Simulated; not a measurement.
## Ti interstitial (monoclinic ZrO2 host)

Computed with PBE, PAW (plane waves to 420 eV). A 2×2×2 supercell of 96 sites was used; the energies come from a 2×2×2 shifted sampling of its zone. Site at the start: void with 3O nearest, no. 1. Charged cells carry a point-charge image correction with potential alignment at far atoms. Dielectric constants: PBE linear response of the host. A cell of this size leaves errors of a few tenths of an eV.  Spin–orbit coupling is left out, and no Hubbard U is applied to the open shells. Each state is the lowest found from its start.

Formation energies E_f are given with the Fermi level at the valence-band maximum. Chemical conditions: O-rich (Δμ(Ti) = -9.15 eV, bounded by anatase TiO2; only phases computed here count, gases as isolated molecules at 0 K); Zr-rich (Δμ(Ti) = -0.15 eV, bounded by Ti3O (P-31c); only phases computed here count, gases as isolated molecules at 0 K). Reference phases: Ti: hcp Ti.

The name describes the start; the neighbours show where the added atom ended. The lists stop at a gap in distance, so their lengths aren't coordination numbers to compare: at +2 a fifth O (2.47 Å) and a Zr (2.57 Å) lie just past the four O listed, and at +1 likewise (2.46 and 2.55 Å).

| charge | moment (μB) | point group | largest move off a lattice site (Å) | neighbours of the added atom at the end (Å) | image correction with alignment (eV) | E_f, O-rich (eV) | E_f, Zr-rich (eV) | above the lowest spin state (eV) |
|---|---|---|---|---|---|---|---|---|
| +3 | 1.0 | C1 | 0.43 | O 1.92, O 1.95, O 2.00, O 2.01, O 2.06, O 2.48, Zr 2.51 | 1.35 | 3.51 | -5.49 | 0.00 |
| +2 | not spin-polarised | C1 | 0.29 | O 1.93, O 1.93, O 2.00, O 2.01 | 0.76 | 5.75 | -3.24 | 0.00 |
| +2 | 0.0 | C1 | 0.29 | O 1.93, O 1.93, O 2.00, O 2.01 | 0.76 | 5.75 | -3.24 | 0.00 |
| +1 | 1.0 | C1 | 0.28 | O 2.01, O 2.01, O 2.03, O 2.04 | 0.31 | 8.62 | -0.37 | 0.00 |
| +1 | 1.0 | C1 | 0.28 | O 2.01, O 2.01, O 2.03, O 2.04 | 0.31 | 8.62 | -0.37 | 0.00 |
| 0 | not spin-polarised | C1 | 0.28 | O 2.04, O 2.04, O 2.06, O 2.08, O 2.35, Zr 2.54, Zr 2.59 | 0.00 | 11.84 | 2.85 | 0.00 |
| 0 | 0.0 | C1 | 0.28 | O 2.03, O 2.04, O 2.06, O 2.08, O 2.35, Zr 2.54, Zr 2.59 | 0.00 | 11.84 | 2.85 | 0.00 |

Point groups are those of the whole cell at tolerances of 0.03 and 0.1 Å ("near" where only the looser one holds); none is given for unsettled states.

Starting moments that weren't kept: charge +2 began with 2 μB and ended with 0.0; charge +1 began with 3 μB and ended with 1.0; charge 0 began with 4 μB and ended with 0.0. No high-spin state was held, so the table doesn't compare high spin with low spin.

Transition levels above the valence-band maximum: ε(+3/+2) = 2.24 eV; ε(+2/+1) = 2.87 eV; ε(+1/0) = 3.22 eV. On the lower envelope of the bound states, inside the gap: (+3/+2) at 2.24 eV; (+2/+1) at 2.87 eV; (+1/0) at 3.22 eV. Charge +4, which would leave Ti⁴⁺ with an empty d shell, wasn't computed. It may be the stable state at low Fermi levels, so these levels don't show that +3 is stable down to the valence-band maximum.

Flagged in the runs: a host whose relaxation on this sampling wasn't shown to rest, a strain field that reaches the edge of the cell.
